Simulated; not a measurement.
For TiS2 (P-3m1, No. 164, 9 atoms in the cell; start mp-2156), PBE (PAW) gives:

```
Quantity                    Value
-------------------  ------------
lattice parameter a       3.415 Å
c axis length            19.702 Å
cohesive energy      5.10 eV/atom
```

What does PBE-D3(BJ) (PAW) give for the same quantities?


- lattice constant a: 3.361 Å (decreases by 1.6 %)
- lattice parameter c: 16.569 Å (shrinks; three layers in the cell, as for PBE)
- cohesive energy: 5.48 eV/atom (grows by 0.38 eV/atom)

Changes are worked out from the printed values.

Unless a cell is named, each level is at its own relaxed cell (PBE 22.11, PBE-D3(BJ) 18.01 Å³/atom).

Caveats: the relaxation could not lower the start's symmetry, so the cell can be a saddle point above a distorted one (PBE, PBE-D3(BJ)). The program's density-functional and Hartree–Fock values are scalar-relativistic unless marked +SOC, with PAW data made under PBE.

A start named mp-… is a Materials Project structure, which need not be a measured phase.
